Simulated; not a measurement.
A periodic model of amorphous Hf10Al10O35: The frame is taken from the quench, at a set temperature of 300 K (mean kinetic temperature of the stretch 297 K), run with the CHGNet potential and a short-range wall. O atoms were pushed apart under 1.9 Å during the dynamics, to hinder bonds among them. The volume is set by the preparation, not predicted. It is a model cell: composition and starting density were chosen by hand, and all elements were melted together. The stretch lasted under a few ps.

```
Al2Hf2O7
1.0
    8.74282     0.00000     0.00000
    0.00000     8.74282     0.00000
    0.00000     0.00000     8.74282
Hf Al O
10 10 35
Cartesian
  2.32698   5.28026   0.19208
  6.47612   4.95525   4.65758
  3.11454   1.51389   7.81967
  1.14415   8.51067   0.93483
  4.97689   3.46614   1.92026
  6.13344   2.89162   7.04410
  7.82001   7.22696   7.36678
  7.89647   5.78047   1.65181
  5.94381   0.30616   0.60054
  8.58536   1.54924   6.06375
  2.78371   5.75742   3.26221
  3.01140   6.97375   5.80577
  0.64582   2.77752   0.20160
  5.40318   7.73988   3.64302
  3.79149   1.21894   4.87780
  0.47919   4.73501   4.99147
  6.50804   1.85433   3.87463
  8.25628   7.99567   4.13942
  1.76981   2.59512   3.22187
  5.22311   5.81307   8.02057
  1.87239   5.92192   4.75491
  5.61667   4.76393   6.52462
  3.18488   6.14304   7.28291
  5.14653   3.25705   3.87549
  0.72187   6.72080   8.47416
  6.86461   6.99822   4.34732
  0.44954   4.43595   0.87068
  2.33964   3.30139   8.35428
  5.36310   0.59335   4.37344
  0.09945   7.45937   2.53936
  8.05814   1.03526   4.09280
  1.17783   2.97880   4.90592
  0.17230   8.26035   5.85748
  7.11071   3.04510   5.20773
  8.06470   5.54146   6.07469
  2.86934   4.03241   2.59347
  6.36451   1.82317   2.10629
  5.77506   7.85848   2.01832
  2.89387   1.31443   3.44992
  1.00090   1.78469   1.69481
  8.33298   4.83600   3.57380
  4.21585   2.28138   6.30016
  6.78175   1.02324   6.89212
  3.18883   0.07080   0.42188
  4.19349   6.57278   4.18684
  4.36210   4.99425   0.52266
  3.01189   8.74113   5.93675
  7.96222   8.66429   0.34742
  6.88304   5.81024   0.00308
  2.39863   6.61270   1.74596
  5.02237   2.31883   0.06636
  8.07666   3.00618   7.72062
  6.23987   4.94212   2.42880
  5.66917   7.62016   7.75748
  1.14797   1.20520   7.89338
```

All values below come from PBE, scalar-relativistic without spin-orbit coupling (plane waves to 420 eV, PAW). Sampling: one k-point at (1/4, 1/4, 1/4); Fermi-Dirac width 0.02 eV; no spin polarisation.

Q: What static pressure (without the ions' kinetic part) does the frame have on this sampling and cutoff?

A: 2.41 GPa

Q: Which atoms bear the largest forces, and how large is the r.m.s. force component?

A: Al16 (2.68 eV/Å along [0.86, -0.07, 0.50]), Hf6 (2.31 eV/Å along [-0.55, -0.23, 0.80]), Hf4 (2.27 eV/Å along [0.76, -0.35, 0.55]), O48 (2.15 eV/Å along [-0.89, -0.15, -0.42]), Hf8 (2.09 eV/Å along [0.81, -0.25, 0.53]), Al20 (2.06 eV/Å along [-0.23, 0.81, -0.54]), Hf9 (2.06 eV/Å along [0.27, 0.62, -0.74]), O22 (2.02 eV/Å along [-0.46, 0.86, 0.21]). The r.m.s. component is 0.75 eV/Å.
